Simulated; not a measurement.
**A computed series for Ti3AlN: alloy series**

The parent structure is Ti3AlN in the anti-perovskite structure (space group Pm-3m, No. 221; a = 4.086 Å; a cell from a computed database, its experimental status unchecked).

The other end (x = 1) is Ti₃InN in the anti-perovskite structure (space group Pm-3m, No. 221; a model cell, its experimental status unchecked): 14.29 Å³/atom, gap zero; this end may not be an ambient phase.

In replaces a fraction x of Al; each row is one arrangement (x, atoms in the cell, starting space group or random), fully relaxed.

The values are results of Kohn–Sham DFT with the PBEsol functional, run with PAW and 420 eV plane waves, without spin-orbit coupling, not measurements.

Notes on the quantities. mixing energy: to 0.01 eV only: unlike meshes or grids; against an end that may be hypothetical; deviation of the volume from the linear: Vegard-type) interpolation.

```json
[
 {"variant": "base", "mixing energy": "–", "density": "4.49 g/cm³", "deviation of the volume from the linear": "–", "shortest interatomic distance": "2.043 Å"},
 {"variant": "x(In) = 0.5, 10 atoms, P4/mmm (arrangement A)", "mixing energy": "-0.01 eV/atom", "density": "5.44 g/cm³", "deviation of the volume from the linear": "-0.1 %", "shortest interatomic distance": "2.021 Å"},
 {"variant": "x(In) = 0.5, 10 atoms, P4/mmm (arrangement B)", "mixing energy": "0.00 eV/atom", "density": "5.43 g/cm³", "deviation of the volume from the linear": "0.0 %", "shortest interatomic distance": "2.035 Å"},
 {"variant": "x(In) = 0.5, 10 atoms, Fm-3m", "mixing energy": "+0.01 eV/atom", "density": "5.43 g/cm³", "deviation of the volume from the linear": "…", "shortest interatomic distance": "…"}
]
```

Question: Complete the table.

Answer: 
- x(In) = 0.5, 10 atoms, Fm-3m, deviation of the volume from the linear: +0.1 %
- x(In) = 0.5, 10 atoms, Fm-3m, shortest interatomic distance: 2.060 Å

Each cell is one ordered arrangement of few atoms, which overstates ordering effects compared with a random alloy. Stability against distortions was not tested. The final runs are not spin-polarised.
